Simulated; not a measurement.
One structure in several materials: (11-20) film, 7 layers, bare. Model cells with vacuum, each cut from its own PBE crystal and relaxed in the symmetry of the start; in-plane lattice held, smallest surface cell. Spin was allowed only where a name says so.

Candidates: AlN (wurtzite); SiC (wurtzite, 2H); ZnO (wurtzite); GaN (wurtzite). No spin-orbit coupling.

Task: Put the candidates in order of gap on a 5×5×1 k-mesh, lowest first, for the program with PBE.

Result: ZnO (wurtzite) (1.2 eV), SiC (wurtzite, 2H) (1.6 eV), GaN (wurtzite) (1.7 eV), AlN (wurtzite) (3.0 eV)
